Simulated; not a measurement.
Start of a relaxation of (AlAs)6/(InP)6 zinc blende (110) superlattice on Ge (the substrate's cell is 0.3 % off cubic on its mesh, so the two in-plane strains differ):

```xyz
24
Lattice="4.0776 0.0000 0.0000 0.0000 5.7506 0.0000 0.0000 0.0000 25.0796" Properties=species:S:1:pos:R:3 pbc="T T T"
Al     0.0000     0.0000     0.0000
As     2.0388     1.4377     0.0000
Al     2.0388     2.8753     2.0208
As     0.0000     4.3130     2.0208
Al     0.0000     0.0000     4.0415
As     2.0388     1.4377     4.0415
Al     2.0388     2.8753     6.0623
As     0.0000     4.3130     6.0623
Al     0.0000     0.0000     8.0831
As     2.0388     1.4377     8.0831
Al     2.0388     2.8753    10.1039
As     0.0000     4.3130    10.1039
In     0.0000     0.0000    12.1938
P      2.0388     1.4377    12.1938
In     2.0388     2.8753    14.3530
P      0.0000     4.3130    14.3530
In     0.0000     0.0000    16.5122
P      2.0388     1.4377    16.5122
In     2.0388     2.8753    18.6713
P      0.0000     4.3130    18.6713
In     0.0000     0.0000    20.8305
P      2.0388     1.4377    20.8305
In     2.0388     2.8753    22.9897
P      0.0000     4.3130    22.9897
```

The numbers are results of PBE (plane waves to 420 eV, PAW), not measurements. Scalar-relativistic, without spin–orbit coupling. Its k-point mesh 6×4×1, Fermi–Dirac width 0.01 eV.

Held fixed: cell quantities a, b, angles; free forces relaxed under 0.02 eV/Å.

Problem. What does it relax into, and how much energy is released?

Solution. The energy falls by 0.401 eV, and the end has space group Pmn2_1, which the start had and the run cannot lower.

```xyz
24
Lattice="4.0776 0.0000 0.0000 0.0000 5.7506 0.0000 0.0000 0.0000 25.0449" Properties=species:S:1:pos:R:3 pbc="T T T"
Al     0.0000    -0.0678    -0.0227
As     2.0388     1.3316     0.0490
Al     2.0388     2.7987     2.0391
As     0.0000     4.2234     1.9944
Al     0.0000    -0.0823     4.0189
As     2.0388     1.3469     4.0512
Al     2.0388     2.7931     6.0710
As     0.0000     4.2222     6.0386
Al     0.0000    -0.0766     8.0508
As     2.0388     1.3481     8.0955
Al     2.0388     2.8075    10.1126
As     0.0000     4.2069    10.0409
In     0.0000     0.0368    12.1731
P      2.0388     1.5594    12.1291
In     2.0388     2.9314    14.3039
P      0.0000     4.4335    14.3435
In     0.0000     0.0575    16.5039
P      2.0388     1.5580    16.4709
In     2.0388     2.9329    18.6308
P      0.0000     4.4333    18.6639
In     0.0000     0.0560    20.8309
P      2.0388     1.5582    20.7912
In     2.0388     2.9122    22.9617
P      0.0000     4.4348    23.0057
```
